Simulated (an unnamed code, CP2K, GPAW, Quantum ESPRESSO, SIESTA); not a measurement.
a (001) slab of Al2Au (cut from a parent of space group no. 225; 6 atoms in the cell) computed with different codes at matched settings

Self-consistent single point, at a second geometry (lattice scaled in the plane by 0.98). First geometry:

```xyz
6
Lattice="4.2222 0.0000 0.0000 -4.2222 4.2222 0.0000 0.0000 0.0000 20.5035" Properties=species:S:1:pos:R:3 pbc="T T T"
Al     2.1111     0.0000    11.0024
Al     0.0000     2.1111    11.0024
Al     0.0000     2.1111     8.0000
Al     2.1111     0.0000     8.0000
Au     0.0000     0.0000    12.5035
Au     2.1111     2.1111     9.5012
```

Shared settings, as the unnamed code writes them: kpoints.mp_grid.grid = 10 10 1; scf.occupations.method = fermi_dirac; scf.occupations.width = 0.1 eV. Potentials and cutoffs stand in the table.

```csv
code,model,ΔF from the first geometry (meV/atom),largest force (eV/Å),cutoff
GPAW,"PBE, GPAW PAW datasets PBE (gpaw-data 1.0.1)",11.0,0.594,600 eV
Quantum ESPRESSO,"PBE, GBRV 1.5 ultrasoft (PBE) pseudopotentials",8.8,0.603,40 Ry
CP2K,"PBE, GPW, DZVP-MOLOPT-SR-GTH basis, GTH-PBE potentials (GTH_POTENTIALS)",14.7,0.625,grid 500 Ry
SIESTA,"GGA PBE, numerical atomic orbitals DZP, PseudoDojo PBE standard norm-conserving potentials (rewritten from UPF to PSML)",12.7,0.619,grid 300 Ry
unnamed code,"PBE, PAW files",8.9,0.611,default
```

Size of the force on each atom (eV/Å): Sizes of forces hide their directions.

| code | Al1 | Al2 | Al3 | Al4 | Au5 | Au6 |
|---|---|---|---|---|---|---|
| GPAW | 0.594 | 0.594 | 0.543 | 0.543 | 0.353 | 0.245 |
| Quantum ESPRESSO | 0.603 | 0.603 | 0.515 | 0.515 | 0.426 | 0.250 |
| CP2K | 0.608 | 0.608 | 0.625 | 0.625 | 0.250 | 0.285 |
| SIESTA | 0.619 | 0.619 | 0.594 | 0.594 | 0.316 | 0.266 |
| unnamed code | 0.611 | 0.611 | 0.514 | 0.514 | 0.447 | 0.253 |

On the unnamed code's run: spin-orbit coupling is off. The two faces of this cut differ, and no dipole correction was used.

The spread over the programs that give each value: ΔF from the first geometry within 5.9 meV/atom; largest force within 0.031 eV/Å.

CP2K and SIESTA use small atom-centred bases, whose incompleteness enters pressures, forces and empty levels differently from a plane-wave cutoff. In the force vectors, CP2K (by 0.176) and SIESTA (by 0.110) lie more than 0.08 eV/Å from the median of the plane-wave programs.

The starting cell comes from a database of computed structures (which also holds hypothetical and non-ambient phases and stackings), without a prior relaxation at this level. The slab is cut from that crystal, and its faces are unrelaxed. Its lattice was rescaled in the plane by a random factor within 2.5 % of one. For this run, on top of that: lattice scaled in the plane by 0.98.

Keys are those of the unnamed code.
